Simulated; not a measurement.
Consider the following.

End structure of a Mg slab with (0001) or (111) faces (10 atoms a cell, 10 planes), at the in-plane lattice given:

```
CELL_PARAMETERS angstrom
      3.20900     0.00000     0.00000
     -1.60450     2.77908     0.00000
      0.00000     0.00000    40.50000
ATOMIC_POSITIONS crystal
  Mg 0.33333 0.66667 0.19995
  Mg 0.66667 0.33333 0.26469
  Mg 0.33333 0.66667 0.32842
  Mg 0.66667 0.33333 0.39190
  Mg 0.33333 0.66667 0.45528
  Mg 0.66667 0.33333 0.51867
  Mg 0.33333 0.66667 0.58205
  Mg 0.66667 0.33333 0.64553
  Mg 0.33333 0.66667 0.70926
  Mg 0.66667 0.33333 0.77400
```

Slab: 10 atoms; k 12x12x1, smearing 0.1 eV, dipole-corrected; all atoms relaxed; start symmetry kept, larger cells not searched; no spin, no spin-orbit, no U.

Estimate the work function of the top face that PBE returns for this input.

3.70 eV
